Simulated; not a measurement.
Start of a relaxation of a one-dimensional Zr body, 11 atoms a period:

```yaml
crystal:
  lattice:
    - [14.50000, 0.00000, 0.00000]
    - [0.00000, 14.50000, 0.00000]
    - [0.00000, 0.00000, 10.95468]
  atoms:
    - { symbol: Zr, position: [0.61057, 0.50000, 0.00000] }
    - { symbol: Zr, position: [0.42381, 0.58529, 0.09091] }
    - { symbol: Zr, position: [0.48165, 0.38830, 0.18182] }
    - { symbol: Zr, position: [0.59265, 0.56101, 0.27273] }
    - { symbol: Zr, position: [0.38943, 0.53179, 0.36364] }
    - { symbol: Zr, position: [0.54459, 0.39735, 0.45455] }
    - { symbol: Zr, position: [0.54459, 0.60265, 0.54545] }
    - { symbol: Zr, position: [0.38943, 0.46821, 0.63636] }
    - { symbol: Zr, position: [0.59265, 0.43899, 0.72727] }
    - { symbol: Zr, position: [0.48165, 0.61170, 0.81818] }
    - { symbol: Zr, position: [0.42381, 0.41471, 0.90909] }
```

Level of theory: PBE (plane waves to 420 eV, PAW). Mesh 1×1×6. No spin polarisation, so a magnetic state wasn't tested. Isolated but for its images some 11 Å away. A hypothetical model. On relaxing, bonds broke or formed, so the name tells the start alone. Fermi–Dirac width 0.05 eV. Atoms and the period are free.

### Question
What does it relax into, and how much energy is released?

### Answer
The free energy falls by 3.409 eV a period in all. This took more than one stage: the first relaxation converged on a helix much like the start, with a period of 10.723 Å, and the lower structure below was reached only later.

```yaml
crystal:
  lattice:
    - [14.50000, 0.00000, 0.00000]
    - [0.00000, 14.50000, 0.00000]
    - [0.00000, 0.00000, 9.03566]
  atoms:
    - { symbol: Zr, position: [0.62490, 0.50000, 0.00000] }
    - { symbol: Zr, position: [0.46336, 0.57586, 0.13064] }
    - { symbol: Zr, position: [0.50708, 0.37149, 0.17623] }
    - { symbol: Zr, position: [0.60096, 0.49705, 0.34113] }
    - { symbol: Zr, position: [0.36907, 0.48148, 0.34347] }
    - { symbol: Zr, position: [0.48451, 0.36918, 0.52006] }
    - { symbol: Zr, position: [0.48451, 0.63082, 0.47994] }
    - { symbol: Zr, position: [0.36907, 0.51852, 0.65653] }
    - { symbol: Zr, position: [0.60096, 0.50295, 0.65887] }
    - { symbol: Zr, position: [0.50708, 0.62851, 0.82377] }
    - { symbol: Zr, position: [0.46336, 0.42414, 0.86936] }
```
